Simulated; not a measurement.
Levels about the gap of amorphous Si24O51Sb2 (77 atoms in a cell of 1174 Å³, 2.45 g/cm³; zone centre alone, so wide bands show as single levels with stretches between that a denser mesh fills), at the geometry that PBE relaxed, where it gives 0.8 GPa on a denser mesh. The participation number counts the atoms over which a state spreads; weights are charges in smoothed Voronoi cells. The levels come from a single point, so bond lengths are those of that geometry. Method of the levels: PBE, scalar-relativistic without spin-orbit coupling. Sampling: the zone centre alone; Fermi-Dirac width 0.02 eV; no spin polarisation. At PBE the levels at both edges of the gap are localised: the highest filled one spreads over about 6 atoms and the lowest empty one over about 8.

The cell was made by melting and quenching with the CHGNet potential and then relaxed with DFT. O atoms were pushed apart under 1.9 Å during the dynamics, to hinder bonds among them. The hot cell started wider than the set density and was brought back towards it in steps. It is the lowest in DFT energy of 2 quenches. It is a model cell: composition and starting density were chosen by hand, and all elements were melted together. No dispersion term was used. Its density started from a set value of 2.45 and ended at 2.45 g/cm³. The simulated quench (nominally 480 K/ps over its main leg) is rapid and tends to freeze in more defects than a deposited or slowly cooled glass has. A cell of this size samples the disorder only roughly. The volume was held where the preparation left it, at a PBE pressure of 0.8 GPa. Stress components on the final sampling reach 2.0 GPa.

```
E - E(highest filled), eV  filling  participation number        largest on  weight O  weight Sb  weight Si
-------------------------  -------  --------------------  ----------------  --------  ---------  ---------
-1.45                       filled                  13.2   O, 2 neighbours      0.96       0.01       0.04
-1.37                       filled                  17.3   O, 2 neighbours      0.96       0.01       0.03
-1.30                       filled                  12.8   O, 1 neighbours      0.95       0.01       0.04
-1.29                       filled                  10.7   O, 1 neighbours      0.95       0.01       0.04
-1.20                       filled                   7.3   O, 1 neighbours      0.95       0.01       0.04
-1.02                       filled                   8.2  Sb, 3 neighbours      0.73       0.23       0.04
0.00                        filled                   6.3  Sb, 3 neighbours      0.67       0.28       0.05
3.56                         empty                   8.0  Si, 3 neighbours      0.51       0.22       0.27
4.18                         empty                  23.7  Sb, 3 neighbours      0.63       0.17       0.21
4.35                         empty                   7.8  Sb, 3 neighbours      0.50       0.38       0.12
4.45                         empty                  16.4  Sb, 3 neighbours      0.55       0.29       0.17
4.87                         empty                   8.7  Si, 3 neighbours      0.49       0.22       0.29
5.07                         empty                   9.0  Sb, 3 neighbours      0.54       0.38       0.09
5.25                         empty                  14.9  Sb, 3 neighbours      0.52       0.29       0.19
```

Most localised among these is the filled level at +0.00 eV, on a Sb atom, which has 3 neighbours (O 2.01 Å, O 2.04 Å, O 2.06 Å).
